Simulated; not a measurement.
Checking a run of the unnamed code on SiNi2 (Pnma, 12 atoms in the cell). The aim is a self-consistent single point with DFT, PBEsol, plane waves, PAW files made with PBE.

The input file:

Unnamed-code input:
```yaml
# SiNi2
crystal:
  lattice:
    - [4.84988000, 0.00000000, 0.00000000]
    - [0.00000000, 3.63817300, 0.00000000]
    - [0.00000000, 0.00000000, 6.89003700]
  atoms:
    - { symbol: Si, position_ang: [1.41034510, 0.90954325, 4.22593529] }
    - { symbol: Si, position_ang: [3.43953490, 2.72862975, 2.66410171] }
    - { symbol: Si, position_ang: [1.01459490, 2.72862975, 0.78091679] }
    - { symbol: Si, position_ang: [3.83528510, 0.90954325, 6.10912021] }
    - { symbol: Ni, position_ang: [2.22066305, 0.90954325, 2.01705833] }
    - { symbol: Ni, position_ang: [2.62921695, 2.72862975, 4.87297867] }
    - { symbol: Ni, position_ang: [0.20427695, 2.72862975, 5.46207683] }
    - { symbol: Ni, position_ang: [4.64560305, 0.90954325, 1.42796017] }
    - { symbol: Ni, position_ang: [1.59488304, 0.90954325, 6.47353426] }
    - { symbol: Ni, position_ang: [3.25499696, 2.72862975, 0.41650274] }
    - { symbol: Ni, position_ang: [0.83005696, 2.72862975, 3.02851576] }
    - { symbol: Ni, position_ang: [4.01982304, 0.90954325, 3.86152124] }
basis:
  ecutwfc: 210.0 eV
kpoints:
  mp_grid: { grid: [6, 7, 4] }
hamiltonian:
  xc: pbesol
  pseudopotentials: { paw: { folder: ./paw }, kind: paw }
scf:
  occupations: { method: methfessel_paxton, width: 0.1 eV }
output:
  forces: true
  eigenvalues: true
  stress: true
```

The program printed (abridged):

```
   [... lines left out ...]
Pseudopotential: Ni, paw, valence charge 18
Crystal: 12 atoms, lattice volume = 121.573 Å³
Basis set: ecut = 210 eV, 835 PW (Γ), exchange–correlation on 48×36×72 points (8 copies of the dense FFT grid, shifted against one another)
Bands: 96, of which v1, the nominal top of the filled ones, is band 80 counted from 1 (79 counted from 0)
Symmetry: 8 space group operations
Space group: Pnma (ITA 62), of the structure as read, at distance tolerance 5.0e-5 Å
k-points: 48 of 168
PAW frozen core: Si, regenerated for the run's functional, and the local potential with it
PAW frozen core: Ni, regenerated for the run's functional, and the local potential with it
Initial density: superposition of atomic densities (chi_scale 0.1, normalization cell, long waves kept (reshape's long-wave potential 0.00 eV rms))
Initial wavefunctions: pseudopotential atomic-orbital guess
Eigensolver: davidson
Functional: x = pbesol(κ = 0.804, μ = 0.12345679012345678), c = pbesol(β = 0.046)
SCF iter   1: F=—  HF=-48846.184912 eV  |F-HF|=—  |Δ(HF+E_count)|=         —  Δρ=1.26e-1  dr2=6.12e0  ethr=3.10e-3  ⟨swp⟩=5.1  Hψ=15993  notcnv=0  defer=36
all-band conjugate gradients solve this SCF's bands
preconditioner: auto → Kerker (q_TF=auto, 2.856 Å⁻¹)
SCF iter   2: F=—  HF=-48839.558329 eV  |F-HF|=—  |Δ(HF+E_count)|=    6.63e0  S|Δr|=    0.00e0  Δρ=6.33e-2  dr2=5.51e0  ethr=3.10e-3  ⟨swp⟩=2.7  Hψ=9599  notcnv=0  defer=417
   [... lines left out ...]
SCF iter   7: F=—  HF=-48837.117276 eV  |F-HF|=—  |Δ(HF+E_count)|=   5.13e-5  S|Δr|=    0.00e0  Δρ=8.64e-5  dr2=6.98e-6  ethr=1.20e-7  ⟨swp⟩=2.0  Hψ=6237  notcnv=0  defer=434
SCF iter   8: F=—  HF=-48837.117053 eV  |F-HF|=—  |Δ(HF+E_count)|=   2.23e-4  S|Δr|=    0.00e0  Δρ=3.17e-5  dr2=9.21e-7  ethr=4.36e-9  ⟨swp⟩=2.0  Hψ=6476  notcnv=0  defer=434
SCF iter   9: F=-48837.117053 eV  HF=-48837.117053 eV  |F-HF|=7.06e-9  |Δ(HF+E_count)|=   1.31e-7  S|Δr|=    0.00e0  Δρ=3.50e-6  dr2=1.15e-8  ethr=6.25e-11  ⟨swp⟩=8.4  Hψ=21383  notcnv=0
SCF 1 converged in 9 iterations: F = -48837.117053 eV  dr2 = 1.15e-8
Stability not checked (fill_not_monotonic)
Free energy (F): -48837.117053 eV
Internal energy: -48837.111479 eV  (E = F + TS)
E sigma→0 (E₀):  -48837.115659 eV
Entropy (-TS):   -0.005574 eV (-0.465 meV/atom)
Fermi energy:    17.838880 eV
--- Forces (eV/Å), atoms counted from 1 ---
  atom   1  Si     0.12144412     0.00000000    -0.02842733
  atom   2  Si    -0.12144412     0.00000000     0.02842733
  atom   3  Si    -0.12144412     0.00000000    -0.02842733
   [... lines left out ...]
  atom  12  Ni    -0.67939375     0.00000000     0.00297056
--- Stress (GPa, compression-positive) ---
        7.773078       0.000000       0.000000
        0.000000      12.530960       0.000000
        0.000000       0.000000      10.169210
  P = ⅓ Tr σ = 10.1577 GPa (101.577 kbar)
  The stress holds the Pulay correction. Without it, at fixed plane waves, as pw.x and ABINIT print it: P = -599.1053 GPa
```

Task: Is this run sound? If not, what is wrong?

Result: The run is not sound. The fault is a basis or grid far too coarse for these potentials. Far below the cutoff that the potentials were made for, the basis cannot represent the orbitals near the nuclei, and energies, forces and above all the stress at a fixed set of plane waves go wrong; the Pulay estimate hides most of the stress's error here. To fix it, restore the cutoff that the potentials need and check convergence. The run converged in 9 iterations without an error; against the sound input the free energy goes up by 8.00 eV/atom, the pressure goes from 12.05 to 10.16 GPa and the largest force goes from 0.113 to 1.125 eV/Å. At a fixed set of plane waves, without the program's Pulay estimate, the pressure is -599.11 GPa against 11.99 GPa.

The sound input it was made from differs as follows (other fixes are possible):
```diff
-  ecutwfc: 210.0 eV
+  ecutwfc: 420.0 eV
```

With that input, the run converged in 9 iterations: free energy E − TS (on the zero of these files) -48933.0999 eV; Fermi level (on the code's own zero) 18.58 eV; pressure 12.05 GPa; largest force (vector length) 0.113 eV/Å (DFT, PBEsol, plane waves, PAW files made with PBE).

On the sound input: the starting cell comes from a database of computed structures (which also holds hypothetical and non-ambient phases and stackings), without a prior relaxation at this level. Its lattice was rescaled by a random factor within 2.5 % of one. Spin polarisation is off. With a pressure of about 12 GPa the cell is away from its equilibrium volume at this level. The unnamed code's pressure includes its estimate of the finite-basis (Pulay) stress.
